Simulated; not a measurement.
Take AlN in the wurtzite structure (space group P6_3mc, No. 186) as the base.

```xyz
4
Lattice="3.1067 0.0000 0.0000 -1.5534 2.6905 0.0000 0.0000 0.0000 4.9785" Properties=species:S:1:pos:R:3 pbc="T T T"
Al     0.0000     1.7937     4.9615
Al     1.5534     0.8968     2.4723
N      0.0000     1.7937     1.8829
N      1.5534     0.8968     4.3721
```

Cartesian axes are those of the cell as printed.

Computed with r2SCAN (PAW, no spin-orbit coupling).

Free-standing slabs (4 atom(s) a layer) normal to the y axis with 15 Å of vacuum; in-plane cell held at bulk.

One change was made to it. Results:

The smallest direct gap drops by 1.73 eV to 3.15 eV; the gap character amounts to indirect, Γ–X (33 % along) → Γ.

**Question.** Which of these changes matches the shifts?
(A) 1 layer
(B) 2 layers
(C) 4 layers
(D) 3 layers

**Answer.** D, 3 layers. For comparison, the gap character in the other runs: 4 layers gives indirect, U → Γ; 2 layers gives indirect, k = (0.182, 0, 0) in the run's primitive reciprocal basis → Γ; 1 layer gives indirect, Γ–X (69 % along) → Γ. The valence band maxima of 2 and 3 layers lie at nearly the same place on Γ–X, within the k-point spacing, so the gap character alone does not tell these two apart.

Whether these cells are dynamically stable was not tested. k-point labels follow each cell's own Brillouin zone.
